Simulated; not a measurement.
MgSe under load (space group P6_3mc), PBEsol with spin-orbit coupling, rigid bands. Condition of this run: biaxial stress xx = yy = -1 GPa (compression positive) (the target of the relaxation). Band gap 2.28 eV, N_c = 2.13e18 cm⁻³ and N_v = 2.34e19 cm⁻³ at 300 K, conductivity masses along y (a = (4.28, 0.00, 0.00) Å; b = (-2.14, 3.71, 0.00) Å; c = (0.00, 0.00, 6.68) Å) of 0.197 mₑ (electrons) and 2.08 mₑ (holes). Take k_BT = 0.02585 eV.

Task: What thermal injection velocity √(2k_BT/πm) limits a ballistic channel along the direction named?

Result: 1.21e7 cm/s for electrons and 3.73e6 cm/s for holes, a ratio of √(m_h/m_e) = 3.25, for dilute carriers.

Task: What built-in voltage has an abrupt junction with N_A = 1e16 and N_D = 1e17 cm⁻³, all dopants ionised?

Result: V_bi = E_g/e − (k_BT/e) ln(N_c N_v/(N_A N_D)) = 2.28 − 0.02585 × 10.82 = 2.00 V, for the computed gap.

Task: Find the intrinsic carrier density and the intrinsic Fermi level.

Result: n_i = √(N_c N_v) exp(−E_g/2k_BT) = 7.06e18 × exp(−44.10) = 5.0e-1 cm⁻³. The level lies (k_BT/2) ln(N_v/N_c) = 31 meV from mid-gap (positive towards the conduction band). Each 0.1 eV added to the gap lowers n_i by a factor of 6.9.

Rigid bands with the computed gap; masses take one relaxation time for all states.
